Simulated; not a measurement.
The slab is beta-cristobalite SiO2(111) with single silanols, 2x2 cell, lowest Si atoms H-capped and held; cell 10.3 x 10.3 Å at 60°; in-plane lattice constant set by hand; about 7 Å thick over the host's atoms, 24 atoms held. Calculation: PBE-D3(BJ) (plane waves to 420 eV, PAW). Sampling: 1x1x1 k points. The slab states were run without spin polarisation. No Hubbard U. Results hold for this slab, coverage and mesh. No zero-point or entropy terms are included. Each state was relaxed from one prepared geometry.

End state of this step: H2O attacks the fragment of TiCl4 (once exchanged) and HCl forms. Atoms near the product:

| atom | x (Å) | y (Å) | z (Å) |
|---|---|---|---|
| O(48) | 10.001 | -0.429 | 9.168 |
| H(49) | 10.104 | 0.238 | 9.874 |
| O(50) | 7.655 | 4.214 | 9.170 |
| Ti(a0) | 7.293 | 4.738 | 10.812 |
| Cl(a2) | 5.188 | 4.284 | 11.335 |
| Cl(a3) | 7.635 | 6.917 | 10.990 |
| Cl(a4) | 10.723 | 1.792 | 11.452 |
| O(b0) | 8.425 | 3.819 | 11.914 |
| H(b1) | 9.720 | 2.648 | 11.537 |
| H(b2) | 8.446 | 3.927 | 12.880 |

**Question.** What energy does it take to move HCl into the gas, one a cell, with the surface relaxed behind it, and what are its closest contacts before it leaves?

**Answer.** 0.41 eV. Its closest contacts to the rest of the cell: H(b1)...O(b0) 1.79 Å, H(b1)...H(b2) 2.25 Å, Cl(a4)...H(49) 2.30 Å.

The cristobalite slab is an idealised model of a hydroxylated silica surface, not a relaxed bulk phase.
